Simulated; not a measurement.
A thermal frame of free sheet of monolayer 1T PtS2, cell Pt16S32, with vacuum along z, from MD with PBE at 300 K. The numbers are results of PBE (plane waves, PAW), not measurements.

```yaml
plane_wave_cutoff: 420 eV
k-points: Γ only
Fermi-Dirac width: 0.050 eV
spin: not polarised; no spin-orbit coupling
```

A check of the k-sampling: on the last frame of the same run a denser mesh moved the PBE forces by 0.026 eV/Å rms and the free energy by -13 meV/atom.

```xyz
48
Lattice="14.3014 0.0000 0.0000 -7.1507 12.3854 0.0000 0.0000 0.0000 15.4561" Properties=species:S:1:pos:R:3 pbc="T T T"
S      0.0772     2.2989     8.9020
S      1.9484     1.2583     6.5031
Pt     0.1388     0.2902     7.6779
S     -1.6126     5.3896     8.7879
S      0.1608     4.2928     6.3617
Pt    -1.6841     3.3167     7.6112
S     -3.5363     8.5562     8.8741
S     -1.7536     7.4915     6.2829
Pt    -3.4136     6.4662     7.6182
S     -5.3137    11.5024     8.8360
S     -3.4612    10.6285     6.3997
Pt    -5.2064     9.5328     7.6376
S      3.6616     2.2354     9.0034
S      5.5110     1.2564     6.4872
Pt     3.6989     0.2413     7.7310
S      1.8103     5.4850     8.8696
S      3.6613     4.3330     6.5169
Pt     1.9168     3.2577     7.6679
S      0.0787     8.4751     8.6955
S      1.9519     7.4656     6.3146
Pt     0.1279     6.4973     7.5419
S     -1.6340    11.6217     8.8659
S      0.0538    10.5711     6.3795
Pt    -1.7166     9.5837     7.6067
S      7.2414     2.3118     8.9114
S      8.9873     1.4057     6.3465
Pt     7.2769     0.2735     7.6423
S      5.5639     5.4774     8.8509
S      7.1626     4.3250     6.4362
Pt     5.4340     3.3135     7.6735
S      3.6685     8.5699     8.7743
S      5.3942     7.4509     6.4088
Pt     3.6683     6.4407     7.7153
S      1.9782    11.5153     8.8404
S      3.7542    10.5928     6.4670
Pt     1.9148     9.5837     7.6192
S     10.9139     2.3522     8.9387
S     12.6738     1.2613     6.4182
Pt    10.9202     0.2684     7.6686
S      9.0052     5.5363     8.8404
S     10.7598     4.3677     6.4061
Pt     9.0373     3.3704     7.6816
S      7.3214     8.5349     8.7734
S      9.2025     7.4960     6.3601
Pt     7.2552     6.4216     7.4369
S      5.4767    11.6924     8.8495
S      7.2634    10.6020     6.3375
Pt     5.4628     9.5742     7.6723
```

Question: Give the forces on atoms 11, 18, 20, 21, 23, 46 (eV/Å), the Kohn-Sham gap at the supercell's Γ point.

Answer: 
| atom | Fx Fy Fz |
|---|---|
| S11 | -0.101 0.070 -0.029 |
| Pt18 | -0.632 1.592 1.035 |
| S20 | -0.006 0.150 0.482 |
| Pt21 | -0.456 -1.358 -0.951 |
| S23 | 0.453 0.364 -0.001 |
| S46 | 0.415 -0.722 0.642 |
Kohn-Sham gap at the supercell's Γ point: 1.61 eV
